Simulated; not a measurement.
## N on the Se site in monolayer 1H WSe2

The numbers are results of PBE, PAW (plane waves to 420 eV), not measurements. Details: 48-site cell; 3×3×1 Γ-centred k-points; start: the Se site; no spin–orbit coupling; not converged in cell size.

Neighbours after relaxation, in Å: of the N atom: W 2.01, W 2.01, W 2.01, Se 2.81.

Formation energies E_f are those of the neutral cell. Chemical conditions: W-rich (Δμ(Se) = -0.84 eV, Δμ(N) = -0.34 eV, bounded by WN (P6_3/mmc); only phases computed here count, gases as isolated molecules at 0 K). Reference phases: N: N2 molecule in a box, Se: trigonal Se.

```tsv
charge	moment (μB)	point group	largest move off a lattice site (Å)	E_f, W-rich (eV)
0	1.0	C3v	0.83	0.72
```

Point groups are those of the whole cell at tolerances of 0.03 and 0.1 Å ("near" where only the looser one holds); none is given for unsettled states.

All states together cost roughly 7 core-hours.
